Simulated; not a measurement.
A 32-atom cell of (Al,Ga)N started in the zinc blende structure, site fractions Al 0.500, Ga 0.500, short-range order 0.00 in the first shell of the mixed sites (0 is random, a negative value favours unlike neighbours), space group Fmm2 at the end, an ordered arrangement that its symmetry holds. The mixed sublattice has 16 sites.

The mixing enthalpy is taken against the end members in the zinc blende type (which need not be the stable form of AlN and GaN), relaxed in the same cell and mesh.

Method: PBE (plane waves to 420 eV, PAW). Spin–orbit coupling is left out; PBE gaps are too small against experiment. Its k-point mesh 3×3×3, Fermi–Dirac width 0.01 eV.

```csv
cell,energy at zero smearing (eV)
AlN,-14787.376
GaN,-66686.523
AlGaN2,-40736.876
```

**Question.** Work out the mixing enthalpy per mixed site.

**Answer.** With x = 8/16 of the second end member, ΔH = [-40736.876 − 8/16 × (-14787.376) − 8/16 × (-66686.523)] / 16 = 5 meV against the separate end members.
